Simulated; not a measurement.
This concerns the energy change on adding K to slab B from K (bcc). Reaction: cell B + K (bcc) → cell A. Negative: the products are lower in energy.

Cell A: a slab of Ag (fcc, Fm-3m) cut along (110), 31 atoms, rectangular cell of 8.30 × 5.87 Å (48.7 Å²), symmetry Pmm2, 11.0 Å thick under 16 Å of vacuum, in-plane vectors held at the crystal's; planes from bottom to top: Ag4 × 7 | Ag2 | K, its two faces unlike (dipole correction applied); 2 Ag missing from the crystal's sites; added, foreign or displaced atoms, above the top plane: K bound to 2 Ag at 3.22 Å; against B it holds K more, on a cell with four atoms a plane; spin state with PBE: run without spin, k-point mesh 5×6×1.
```yaml
crystal:
  lattice:
    - [8.29697, 0.00000, 0.00000]
    - [0.00000, 5.86684, 0.00000]
    - [0.00000, 0.00000, 27.17984]
  atoms:
    - { symbol: Ag, position: [0.25047, 0.25000, 0.29790] }
    - { symbol: Ag, position: [0.74953, 0.25000, 0.29790] }
    - { symbol: Ag, position: [0.24990, 0.75000, 0.29768] }
    - { symbol: Ag, position: [0.75010, 0.75000, 0.29768] }
    - { symbol: Ag, position: [0.00000, 0.00024, 0.34699] }
    - { symbol: Ag, position: [0.50000, 0.99999, 0.34698] }
    - { symbol: Ag, position: [0.00000, 0.49976, 0.34699] }
    - { symbol: Ag, position: [0.50000, 0.50001, 0.34698] }
    - { symbol: Ag, position: [0.24965, 0.25000, 0.40339] }
    - { symbol: Ag, position: [0.75035, 0.25000, 0.40339] }
    - { symbol: Ag, position: [0.24946, 0.75000, 0.40293] }
    - { symbol: Ag, position: [0.75054, 0.75000, 0.40293] }
    - { symbol: Ag, position: [0.00000, 0.00079, 0.45594] }
    - { symbol: Ag, position: [0.50000, 0.00010, 0.45593] }
    - { symbol: Ag, position: [0.00000, 0.49921, 0.45594] }
    - { symbol: Ag, position: [0.50000, 0.49990, 0.45593] }
    - { symbol: Ag, position: [0.25586, 0.25000, 0.51100] }
    - { symbol: Ag, position: [0.74414, 0.25000, 0.51100] }
    - { symbol: Ag, position: [0.25365, 0.75000, 0.50941] }
    - { symbol: Ag, position: [0.74635, 0.75000, 0.50941] }
    - { symbol: Ag, position: [0.00000, 0.00490, 0.56110] }
    - { symbol: Ag, position: [0.50000, 0.99831, 0.56842] }
    - { symbol: Ag, position: [0.00000, 0.49510, 0.56110] }
    - { symbol: Ag, position: [0.50000, 0.50169, 0.56842] }
    - { symbol: Ag, position: [0.25419, 0.25000, 0.62005] }
    - { symbol: Ag, position: [0.74581, 0.25000, 0.62005] }
    - { symbol: Ag, position: [0.23935, 0.75000, 0.61480] }
    - { symbol: Ag, position: [0.76065, 0.75000, 0.61480] }
    - { symbol: Ag, position: [0.00000, 0.00084, 0.66822] }
    - { symbol: Ag, position: [0.00000, 0.49916, 0.66822] }
    - { symbol: K, position: [0.50000, 0.75000, 0.70264] }
```

Cell B: a slab of Ag (fcc, Fm-3m) cut along (110), 30 atoms, rectangular cell of 8.30 × 5.87 Å (48.7 Å²), symmetry Pmm2, 10.0 Å thick under 16 Å of vacuum, in-plane vectors held at the crystal's; planes from bottom to top: Ag4 × 7 | Ag2; 2 Ag missing from the crystal's sites; spin state with PBE: run without spin, k-point mesh 5×6×1.
```
Ag
1.0
    8.29697     0.00000     0.00000
    0.00000     5.86684     0.00000
    0.00000     0.00000    26.26697
Ag
30
Cartesian
  2.07354   1.46671   8.09894
  6.22343   1.46671   8.09894
  2.07354   4.40013   8.09894
  6.22343   4.40013   8.09894
  0.00000   0.00000   9.44725
  4.14848   0.00000   9.43489
  0.00000   2.93342   9.44725
  4.14848   2.93342   9.43489
  2.06832   1.46671  10.96055
  6.22865   1.46671  10.96055
  2.06832   4.40013  10.96055
  6.22865   4.40013  10.96055
  0.00000   0.00000  12.40740
  4.14848   0.00000  12.38973
  0.00000   2.93342  12.40740
  4.14848   2.93342  12.38973
  2.09902   1.46671  13.86626
  6.19795   1.46671  13.86626
  2.09902   4.40013  13.86626
  6.19795   4.40013  13.86626
  0.00000   0.00000  15.28014
  4.14848   0.00000  15.38663
  0.00000   2.93342  15.28014
  4.14848   2.93342  15.38663
  2.10463   1.46671  16.78325
  6.19234   1.46671  16.78325
  2.10463   4.40013  16.78325
  6.19234   4.40013  16.78325
  0.00000   0.00000  18.10479
  0.00000   2.93342  18.10479
```

Reference: K (bcc, Im-3m), 1 atom in the cell, k-point mesh 16×16×16 on the run's own vectors. Conventional cell: a = b = c = 5.279 Å, α = β = γ = 90.00°.

Computed with an electronic-structure code (plane waves, PAW), its PAW set soft_1, cutoff 420 eV, 500 eV for r2SCAN. The structures are at rest with PBE, within the held lattices; other levels are single points on them. Neutral cells; Fermi-Dirac smearing of at most 0.10 eV in the solids, energies taken to zero width. The lattices are those relaxed with PBE, so at other levels the solids can be strained, which adds to the spread. Larger cells are relaxed from a start prepared with the learned potential CHGNet, on a coarser mesh till forces fall under 0.03 eV/Å, which some starts already meet. A dispersion term (D3(BJ), or D4 for r2SCAN) was computed beside these levels and is taken off wherever the name lacks it. Nuclei at rest; no vibrational terms. The structures are the rest points that the relaxations reached, not proven lowest. No correction for cell size. Cell A has symmetry Pmm2 and got no random move, so less symmetric positions, which may lie lower, weren't tried. Cell B has symmetry Pmm2 and got no random move, so less symmetric positions, which may lie lower, weren't tried.

Task: What is the computed value (r2SCAN)?

Result: -1.24 eV, for cell B + K (bcc) → cell A.

Task: What do the other levels give, and how wide is the spread?

Result: 
```json
[
 {"Functional": "PBE", "value (eV)": "-1.08", "less r2SCAN": "0.16"}
]
```

The levels span 0.16 eV, from r2SCAN (-1.24) to PBE (-1.08).

The program is a quantum-chemistry and plane-wave code.
